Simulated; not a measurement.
```xyz
14
Lattice="2.2645 0.0000 0.0000 -1.1323 1.9611 0.0000 0.0000 0.0000 25.0734" Properties=species:S:1:pos:R:3 pbc="T T T"
Be     0.0000     0.0000     0.0287
Be     0.0000     1.3074     1.8029
Be     0.0000     0.0000     3.5819
Be     0.0000     1.3074     5.3609
Be     0.0000     0.0000     7.1351
Be     0.0000     1.3074     8.9351
Be     0.0000     2.6148    10.7654
Be     0.0000     0.0000    12.5654
Be     0.0000     2.6148    14.3396
Be     0.0000     0.0000    16.1186
Be     0.0000     2.6148    17.8976
Be     0.0000     0.0000    19.6718
Be     0.0000     2.6148    21.4718
Be     0.0000     1.3074    23.3021
```

Level of theory: PBE (plane waves to 420 eV, PAW). No spin–orbit coupling. Its k-point mesh 27×27×3, Fermi–Dirac width 0.1 eV.

Problem. This stack holds a planar fault. Which, and at what energy?

Solution. 2 × I2 fault in 2H of Be, layers hhhhhcchhhhhcc; about 510 mJ/m² each.
